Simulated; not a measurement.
Start from GaAs in the zinc blende structure (space group F-43m, No. 216; a = 5.667 Å).

The other end (x = 1) is GaN in the zinc blende structure (space group F-43m, No. 216): 11.37 Å³/atom, gap 2.17 eV; this end may not be an ambient phase.

Computed with r2SCAN (PAW, without spin-orbit coupling).

Before the change:

- Shortest interatomic distance = 2.454 Å

One thing is altered: N replaces 66.7 % of the As, ordered in a cell of 6 atoms (starting symmetry P3m1) and fully relaxed.

Tabulated Pauling electronegativity and covalent radius: As 2.18, 1.19 Å; N 3.04, 0.71 Å.

Starting cell:

```
CELL_PARAMETERS angstrom
     -2.47521     0.00000    -2.47521
      2.47521    -2.47521     0.00000
     -4.95042    -4.95042     4.95042
ATOMIC_POSITIONS crystal
  As 0.00000 0.00000 0.75000
  N  0.33333 0.66667 0.41667
  N  0.66667 0.33333 0.08333
  Ga 0.00000 0.00000 0.00000
  Ga 0.33333 0.66667 0.66667
  Ga 0.66667 0.33333 0.33333
```

Question: What does the calculation give for the mixing energy and shortest interatomic distance after the change?

Answer: The mixing energy is +0.35 eV/atom (to 0.01 eV only: unlike meshes or grids); the shortest interatomic distance falls by 0.515 Å to 1.939 Å.

These are small ordered cells, not random alloys; other orderings at the same x differ. Whether these cells are dynamically stable was not tested. The final runs are not spin-polarised. This is not the structure that GaN has at room temperature and ambient pressure. A zero or small gap of Ga3AsN2 can be the functional's error rather than a property of the material.
